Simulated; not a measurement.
Consider a 16-atom cell of (Mo,W) started in the body-centred cubic structure, site fractions Mo 0.250, W 0.750, short-range order 0.00 among the nearest mixed sites of the first mixed sublattice (0 is random, a negative value favours unlike neighbours), space group P1 at the end. Its start:

```yaml
crystal:
  lattice:
    - [1.59103, -4.77496, -4.77516]
    - [4.77552, 1.59219, 4.77544]
    - [-4.77552, -4.77552, 1.59146]
  atoms:
    - { symbol: Mo, position: [0.87517, 0.24903, 0.87413] }
    - { symbol: W, position: [0.93680, 0.12361, 0.43611] }
    - { symbol: W, position: [0.43787, 0.12543, 0.93837] }
    - { symbol: W, position: [0.50028, 0.00100, 0.50101] }
    - { symbol: Mo, position: [0.74970, 0.50001, 0.74935] }
    - { symbol: W, position: [0.81256, 0.37601, 0.31272] }
    - { symbol: W, position: [0.31264, 0.37524, 0.81207] }
    - { symbol: W, position: [0.37440, 0.24931, 0.37500] }
    - { symbol: W, position: [0.62526, 0.74983, 0.62441] }
    - { symbol: Mo, position: [0.68640, 0.62488, 0.18912] }
    - { symbol: Mo, position: [0.00136, 0.00111, 0.00028] }
    - { symbol: W, position: [0.18740, 0.62471, 0.68715] }
    - { symbol: W, position: [0.25049, 0.49996, 0.24952] }
    - { symbol: W, position: [0.56268, 0.87481, 0.06297] }
    - { symbol: W, position: [0.06330, 0.87559, 0.56297] }
    - { symbol: W, position: [0.12368, 0.74945, 0.12484] }
```

The mixing enthalpy is taken against the end members in the body-centred cubic type, relaxed in the same cell and mesh.

Computed with PBE (plane waves to 420 eV, PAW). Scalar-relativistic, without spin–orbit coupling; the runs are not spin-polarised; with elements this heavy it can move edges by tenths of an eV. Its k-point mesh 5×6×5, Fermi–Dirac width 0.05 eV.

```
end member  weight  volume per atom (Å³)
----------  ------  --------------------
Mo           0.250                 15.79
W            0.750                 16.13
```

Q: Predict the alloy's volume, bond lengths and mixing enthalpy.

A: The volume per atom is 16.05 Å³ and the W–W bonds (within 1.22 times the sum of covalent radii) is 2.931 Å on average, from 2.750 to 3.184 (62). The Mo–W bonds (within 1.22 times the sum of covalent radii) is 2.945 Å on average, from 2.748 to 3.182 (44) and the Mo–Mo bonds (within 1.22 times the sum of covalent radii) comes out as 2.896 Å on average, from 2.749 to 3.181 (6). These averages mix first and second neighbours of the body-centred cubic lattice, so they differ mainly by how many pairs of each shell the cell holds, not by the length of the bonds between given elements. The mixing enthalpy per site of the mixed sublattice is -2 meV and the departure of the mean lattice parameter from Vegard's line comes out as under 0.15 %, inside the noise of the relaxations.
